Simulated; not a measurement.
## A computed series for ZnCu2GeS4: response to strain

Start from ZnCu$_{2}$GeS$_{4}$ (space group I-4, No. 82; a = 5.360 Å, c = 10.650 Å). Axes: x, y, z lie along a, b, c of the conventional cell.

Strains are applied to the cell and any free atomic positions relax; under biaxial strain the out-of-plane vector relaxes too.

All numbers come from DFT with PBE, PAW potentials and a 420 eV plane-wave cutoff, no spin-orbit coupling.

Notes on the quantities. energy relative to the base: free energy F; pressure: mean of the normal stresses, compression positive.

| case | energy relative to the base | band gap | volume per atom | pressure | space group |
|---|---|---|---|---|---|
| base | 0 meV/atom | 0.47 eV | 19.12 Å³ | 0.00 GPa | I-4 (No. 82) |
| biaxial strain −2.12 %, plane normal [001], relaxed out of plane | +5.2 meV/atom | 0.56 eV | 18.77 Å³ | 1.38 GPa | I-4 (No. 82) |
| isotropic strain +1.43 % | +7.6 meV/atom | 0.31 eV | 19.95 Å³ | -2.80 GPa | I-4 (No. 82) |
| isotropic strain +5.57 % | +99 meV/atom | zero | 22.50 Å³ | -8.0 GPa | I-4 (No. 82) |
| uniaxial strain ε_yy = +0.81 % | +0.4 meV/atom | 0.44 eV | 19.28 Å³ | -0.58 GPa | C2 (No. 5) |
| tensor shear ε_yz = +0.49 % | +0.3 meV/atom | 0.47 eV | 19.12 Å³ | 0.00 GPa | P1 (No. 1) |

Stability against distortions was not tested. All final runs are without spin polarisation. Gaps under 0.05 eV, about the width of the smearing, are given as zero. The zero or small gap of ZnCu2GeS4 under isotropic strain +5.57 % can change with the level of theory.
